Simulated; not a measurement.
## CdS: response to strain

The reference is CdS in the zinc blende structure (space group F-43m, No. 216; a = 5.8242 Å). Axes: x, y, z lie along the cube axes.

Strains are applied to the cell and any free atomic positions relax.

Method: PBEsol, scalar-relativistic without spin-orbit coupling.

Notes on the quantities. pressure: mean of the normal stresses, compression positive; energy relative to the base: free energy F.

| variant | pressure | band gap | energy relative to the base |
|---|---|---|---|
| base | 0.0 kbar | 1.01 eV | 0 meV/atom |
| tensor shear ε_xy = +1.43 % | -0.1 kbar | 0.95 eV | +1.7 meV/atom |
| tensor shear ε_xy = +0.86 % | 0.0 kbar | 0.98 eV | +0.6 meV/atom |
| tensor shear ε_xy = +0.57 % | 0.0 kbar | 0.99 eV | +0.3 meV/atom |
| tensor shear ε_xy = +1.14 % | -0.1 kbar | 0.96 eV | +1.1 meV/atom |
| tensor shear ε_xy = +0.29 % | 0.0 kbar | … | +0.1 meV/atom |
| tensor shear ε_xy = +1.71 % | -0.2 kbar | 0.94 eV | +2.4 meV/atom |
| tensor shear ε_xy = +2.00 % | -0.3 kbar | 0.92 eV | +3.2 meV/atom |

### Question
Complete the table.

### Answer

- tensor shear ε_xy = +0.29 %, band gap: 1.00 eV

Whether these cells are dynamically stable was not tested.
